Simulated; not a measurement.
# A computed series for TiN: response to strain

The parent structure is TiN in the rock salt structure (space group Fm-3m, No. 225; a = 4.248 Å; relaxed with 0.1 eV smearing). Axes: x, y, z lie along the cube axes.

Strains are applied to the cell and any free atomic positions relax; under biaxial strain the out-of-plane vector relaxes too; under stress the whole cell relaxes.

Computed with PBE, no SOC.

Notes on the quantities. energy relative to the base: free energy F.

| change | volume per atom | energy relative to the base | space group |
|---|---|---|---|
| base | 9.58 Å³ | 0 meV/atom | Fm-3m (No. 225) |
| biaxial strain −4.81 %, plane normal [001], relaxed out of plane | 8.87 Å³ | +109 meV/atom | I4/mmm (No. 139) |
| isotropic strain −1.33 % | 9.20 Å³ | +14 meV/atom | Fm-3m (No. 225) |
| uniaxial strain ε_zz = +1.11 % | 9.69 Å³ | +2.0 meV/atom | I4/mmm (No. 139) |
| uniaxial stress, 5 GPa tension along x | 9.64 Å³ | +1.5 meV/atom | I4/mmm (No. 139) |
| uniaxial stress, 8 GPa compression along x | 9.49 Å³ | +3.2 meV/atom | I4/mmm (No. 139) |

Beyond what the load breaks, stability against distortions was not tested. The final runs are not spin-polarised. An odd electron count without spin: TiN.
